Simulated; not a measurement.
Pressure series in ZnSiP2

Start from ZnSiP2 in the chalcopyrite structure (space group I-42d, No. 122; a = 5.419 Å, c = 10.540 Å).

Cell and atoms are relaxed at each pressure.

Computed with DFT with PBE, PAW potentials and a 420 eV plane-wave cutoff, no spin-orbit coupling.

| pressure (GPa) | volume per atom (Å³/atom) |
|---|---|
| -2 | 19.832 |
| -1 | 19.576 |
| 0 | 19.341 |
| 0.9 | ? |
| 2.1 | 18.888 |
| 9 | 17.716 |
| 15 | 16.940 |
| 22.5 | 16.164 |
| 30 | 15.531 |

Question: Fit the third-order Birch–Murnaghan form P(V) = (3B₀/2)[(V₀/V)^(7/3) − (V₀/V)^(5/3)]·[1 + (3/4)(B₀′ − 4)((V₀/V)^(2/3) − 1)] (squares taken in P) to the rows shown and predict the withheld row.

Answer: Least squares on the printed values gives V₀ = 19.341 Å³/atom, B₀ = 84.8 GPa, B₀′ = 4.3; this predicts 19.141 Å³/atom, and the run gives 19.139 Å³/atom, 0.002 lower.

Load acts through the strain it causes; cell and atoms are relaxed under it. No phonon test of stability was made. No other phases were tried under pressure.
